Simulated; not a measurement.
## Stackings of InS on InS

Shifts are of the upper layer in fractions of its own cell; each row is held in its registry by symmetry or ends near it. The vacuum step is the top level less the bottom one. Sheets (InS a predicted or substrate-bound sheet, here free).

Methods: PBE+D3(BJ) (plane waves to 420 eV, PAW); PBE (plane waves to 420 eV, PAW); r2SCAN (plane waves to 500 eV, PAW). Geometries and values that name no level are of the first. Scalar-relativistic, without spin–orbit coupling; PBE gaps are too small against experiment. A dipole correction is on.

| registry and contact | space group | spacing (Å) | energy over the lowest (meV/Å²) | vacuum step (eV) | PBE gap (eV) |
|---|---|---|---|---|---|
| antiparallel, no shift; facing atoms over hollows or bridges | P-3m1 | ? | 0.3 | 0.00 | 1.41 |
| antiparallel, shifted by (1/3,2/3); facing S atop S | P-3m1 | 3.61 | 6.8 | 0.00 | 1.51 |
| antiparallel, shifted by (2/3,1/3); facing atoms over hollows or bridges | P-3m1 | 2.86 | 0.0 | 0.00 | 1.36 |
| parallel, no shift; facing S atop S | P-6m2 | 3.61 | 6.9 | 0.00 | 1.51 |
| parallel, shifted by (1/3,2/3); facing atoms over hollows or bridges | P3m1 | 2.89 | 0.0 | +0.02 | 1.38 |

Task: Some entries are withheld; supply them.

Result: 
- antiparallel, no shift; facing atoms over hollows or bridges, spacing (Å): 2.94
